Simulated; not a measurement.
Starting geometry of a relaxation of a model of amorphous In9Ga9Zn9O38Si, as a machine-learned potential (CHGNet) left it. It is a model cell: composition and starting density were chosen by hand, and all elements were melted together.

```xyz
66
Lattice="9.4298 0.0000 0.0000 0.0000 9.4298 0.0000 0.0000 0.0000 9.4298" Properties=species:S:1:pos:R:3 pbc="T T T"
In     0.5528     0.9782     0.6203
In     4.1200     1.3921     1.3062
In     2.9916     7.3170     0.6225
In     1.3122     5.5659     6.6078
In     4.7026     2.9662     4.1113
In     1.0767     2.5844     4.2075
In     5.4609     8.5223     3.1345
In     2.3779     2.3956     7.7188
In     6.2283     4.7265     1.3848
Ga     2.8285     6.0559     3.8259
Ga     7.7619     3.3982     5.3102
Ga     6.0521     8.6469     8.8489
Ga     5.9835     5.9895     4.6680
Ga     2.6078     4.1436     1.2930
Ga     4.3483     7.5134     6.5377
Ga     9.0529     7.4284     8.3829
Ga     7.8110     1.8226     2.5261
Ga     7.0625     5.5659     7.4316
Zn     1.6311     8.6416     6.7641
Zn     1.4577     8.7530     2.9674
Zn     4.4287     4.7998     8.1816
Zn     8.3781     8.5186     4.6837
Zn     8.1355     7.3274     1.8353
Zn     0.0042     5.3484     3.0677
Zn     5.9178     2.3135     7.7866
Zn     8.5992     0.8751     7.1066
Zn     9.0100     3.9914     0.0616
O      7.5365     5.2796     5.5166
O      7.2733     0.2824     3.5363
O      5.2756     5.8168     6.7127
O      8.9929     5.3884     7.8743
O      1.3372     4.8008     4.5464
O      1.5568     7.1891     8.2525
O      9.3963     7.4184     3.3960
O      2.7338     4.3695     7.4206
O      8.9647     8.4743     0.5103
O      8.3041     5.2855     1.3694
O      8.4374     3.3884     3.5552
O      4.1229     5.1829     0.6979
O      1.0552     0.8307     7.9456
O      9.0193     8.3580     6.5473
O      3.6789     9.3700     6.5184
O      1.7456     0.1172     4.7906
O      6.4359     6.5420     2.7769
O      2.4097     9.4085     1.1708
O      5.6868     7.7821     5.1438
O      6.3966     4.1757     8.6002
O      8.2279     2.2153     0.7111
O      3.4452     7.5820     2.7976
O      7.1547     7.1399     8.4995
O      2.9500     2.2994     5.4655
O      4.4078     7.7779     8.4741
O      4.2038     2.2358     8.8036
O      3.0254     2.8372     2.5855
O      9.2056     2.4790     6.0396
O      6.0783     2.7649     5.7426
O      6.8028     0.6025     7.8638
O      5.8921     2.7764     2.2791
O      1.8568     5.6511     2.0697
O      0.3665     1.1827     2.7738
O      4.3078     0.7683     3.9080
O      1.4187     3.1725     0.2210
O      2.7247     6.9104     5.6163
O      5.5568     9.2746     1.1290
O      4.4504     5.0569     4.0498
Si     3.2373     0.6717     5.1393
```

Computed with PBE, scalar-relativistic without spin-orbit coupling (plane waves to 420 eV, PAW). Sampling: the zone centre alone; Fermi-Dirac width 0.02 eV; no spin polarisation. The cell is held.

Neighbours within In-In 3.12 Å, In-Ga 2.90 Å, In-Zn 2.90 Å, In-O 2.84 Å, In-Si 2.78 Å, Ga-Ga 2.68 Å, Ga-Zn 2.68 Å, Ga-O 2.32 Å, Ga-Si 2.56 Å, Zn-Zn 2.68 Å, Zn-O 2.58 Å, Zn-Si 2.56 Å, O-O 1.58 Å, O-Si 2.12 Å, Si-Si 2.60 Å count as bonded. Two cations that share two anions don't count as bonded, nor two that share one unless they lie closer than In-In 3.04 Å, In-Ga 2.82 Å, In-Zn 2.82 Å, In-Si 2.71 Å, Ga-Ga 2.61 Å, Ga-Zn 2.61 Å, Ga-Si 2.49 Å, Zn-Zn 2.61 Å, Zn-Si 2.49 Å, Si-Si 2.38 Å.

What does the relaxation do?

The energy falls by 2 meV/atom in 8 steps, and the largest force component goes from 0.30 to 0.013 eV/Å. The run converged. Stress components of up to 2.4 GPa stay. Mean coordination at one set of cut-offs (metal atoms count anions alone where O, N, F or Cl are present): In 5.78 to 5.78, Ga 4.67 to 4.67, Zn 4.33 to 4.44, O 3.61 to 3.63, Si 4.00 to 4.00.

Which 6 atoms move most, and how (Å, apart from the cell's own change and a common shift)?


```csv
atom,dx,dy,dz
Zn22,0.09,0.07,-0.02
O55,-0.10,-0.05,0.01
In6,-0.08,-0.04,0.04
O54,0.06,0.00,-0.06
O65,0.03,-0.01,-0.07
In3,0.05,0.05,-0.03
```
